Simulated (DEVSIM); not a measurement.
Structure: TiN/SiO2/p-Si capacitor, at 300 K.

```tsv
layer (left to right)	material	thickness (nm)	Na (cm⁻³)
1	SiO2	10.0	-
2	Si	3200	3.2e16
```

Metal gate on the left, work function 4.7 eV. Fixed charge at the semiconductor interface -1.1e11 cm⁻² (in units of +e); interface traps 1.6e12 cm⁻² eV⁻¹, uniform in energy, neutral level at 0.3 of the gap above the valence band.

Constants are typed, rounded textbook-type inputs, not results; the design itself was drawn at random and stands for no fabricated device. Values at 300 K.

```
parameter      SiO2       Si
-------------  ----  -------
gap (eV)          9    1.124
affinity (eV)   0.9     4.05
permittivity    3.9     11.7
Nc (cm⁻³)         -  2.86e19
Nv (cm⁻³)         -   3.1e19
```

Model (solved in DEVSIM): 1D Poisson equation in equilibrium, Boltzmann statistics, complete ionisation; no quantum confinement or tunnelling. Metal contacts follow the ideal Schottky-Mott rule: no Fermi-level pinning, no interface dipoles.

The interface trap density was swept, all else fixed.

| interface trap density (cm^-2 eV^-1) | flat-band voltage (V) | minimum of the low-frequency capacitance (μF/cm²) |
|---|---|---|
| 0 | -0.24 | 0.0563 |
| 1e10 | -0.25 | [?] |
| 1e11 | -0.25 | 0.0677 |
| 3e11 | -0.27 | 0.0880 |
| 1e12 | -0.32 | 0.137 |
| 1.6e12 | -0.36 | 0.167 |
| 2e12 | -0.39 | 0.183 |

Problem. Some entries are withheld; supply them.

Solution. 
- 1e10, minimum of the low-frequency capacitance (μF/cm²): 0.0574
